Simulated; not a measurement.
A computed series for SiC: response to strain

Take SiC in the zinc blende structure (space group F-43m, No. 216; a = 4.380 Å) as the base. Axes: x, y, z lie along the cube axes.

Strains are applied to the cell and any free atomic positions relax; under stress the whole cell relaxes.

All numbers come from PBE (plane waves to 420 eV, PAW, without spin-orbit coupling), earlier PAW set.

Candidates:
(a) uniaxial strain ε_xx = +1.81 %
(b) tensor shear ε_yz = +0.66 %
(c) uniaxial stress, 1 GPa tension along z

Notes on the quantities. energy relative to the base: free energy F.

Q: Order them by energy relative to the base, lowest first.

A: (c) uniaxial stress, 1 GPa tension along z (+0.1 meV/atom), (b) tensor shear ε_yz = +0.66 % (+1.4 meV/atom), (a) uniaxial strain ε_xx = +1.81 % (+4.1 meV/atom)

Stability under load was not tested beyond the relaxation.

The program is a first-principles code.
